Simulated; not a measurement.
Consider a periodic stack without vacuum, corundum (0 0 1) on alpha Ga2O3 (0 0 1) (film strained to the substrate, faces as cut): substrate slab Ga12O18, film Al12O18, surface cells [[1, 0], [0, 1]] and [[1, 0], [0, 1]], film strained by +5.2 and +5.2 %, faces Ga/Ga and Al/Al as cut (like faces can put a slab off its formula). Its start:

```
CELL_PARAMETERS angstrom
      5.05783     0.00000    -0.00048
     -2.52892     4.38021    -0.00017
      0.84012    -0.00283    29.93331
ATOMIC_POSITIONS crystal
  Ga 0.96825 0.99959 0.19007
  Ga 0.64822 0.33228 0.10830
  Ga 0.30449 0.66574 0.17056
  Ga 0.62588 0.33317 0.24499
  O  0.66733 0.99875 0.14165
  O  0.28423 0.30713 0.14172
  O  0.60039 0.66770 0.21805
  O  0.29563 0.96834 0.21807
  O  0.99492 0.36292 0.21806
  O  0.97575 0.68998 0.14165
  Ga 0.61045 0.33317 0.34119
  Ga 0.28912 0.66667 0.26676
  Ga 0.94688 0.00007 0.32168
  Ga 0.26695 0.66674 0.40345
  O  0.31478 0.33204 0.29370
  O  0.92017 0.63677 0.29371
  O  0.24785 0.99967 0.37010
  O  0.93917 0.30819 0.37006
  O  0.63066 0.69131 0.37010
  O  0.61948 0.03133 0.29370
  Ga 0.32233 0.66512 0.06073
  Ga 0.93122 0.99939 0.41582
  Ga 0.59252 0.33298 0.45103
  Ga 0.98301 0.99857 0.09592
  O  0.95453 0.67970 0.44572
  O  0.57890 0.97181 0.44573
  O  0.96036 0.31839 0.06604
  O  0.66815 0.65061 0.06605
  O  0.33581 0.02617 0.06607
  O  0.24665 0.34726 0.44569
  Al 0.56321 0.08350 0.61502
  Al 0.23582 0.41675 0.57846
  Al 0.89787 0.75014 0.60550
  Al 0.21981 0.41687 0.67787
  O  0.24553 0.07600 0.57934
  O  0.88523 0.40702 0.57935
  O  0.19653 0.74414 0.64876
  O  0.89727 0.06172 0.64871
  O  0.57972 0.44491 0.64872
  O  0.57638 0.76755 0.57933
  Al 0.20579 0.41696 0.76601
  Al 0.88406 0.75025 0.69319
  Al 0.54235 0.08361 0.74570
  Al 0.86396 0.75070 0.81853
  O  0.91115 0.41838 0.72050
  O  0.51654 0.71868 0.72050
  O  0.83692 0.08204 0.79125
  O  0.53652 0.38718 0.79124
  O  0.23156 0.78202 0.79124
  O  0.21144 0.11352 0.72049
  Al 0.84949 0.75157 0.90628
  Al 0.52815 0.08418 0.83378
  Al 0.18442 0.41792 0.89680
  Al 0.51169 0.08480 0.93284
  O  0.55122 0.75748 0.86304
  O  0.16859 0.05657 0.86306
  O  0.50194 0.42561 0.93240
  O  0.17105 0.73406 0.93243
  O  0.86275 0.09498 0.93239
  O  0.85031 0.43933 0.86300
```

The start was prepared with a machine-learned potential, and the result is one local minimum, with the in-plane cell held and forces under 0.04 eV/Å; the film can end far from its bulk form.

Level of theory: PBE (plane waves to 420 eV, PAW). No spin–orbit coupling; the runs are not spin-polarised; PBE gaps are too small against experiment. Its k-point mesh 5×5×1, Fermi–Dirac width 0.05 eV.

Task: Predict the relaxed interface.

Result: 
- interface area = 22.2 Å²
- period = 27.24 Å
- gaps between the outermost planes at the two interfaces = 1.54 and 1.54 Å
- Ga–O contacts across the interfaces within 1.22 times the sum of covalent radii = 2, mean 1.97 Å
- Al–Ga contacts across the interfaces within 1.22 times the sum of covalent radii = 2, mean 2.91 Å
- Al–O contacts across the interfaces within 1.22 times the sum of covalent radii = 2, mean 1.86 Å
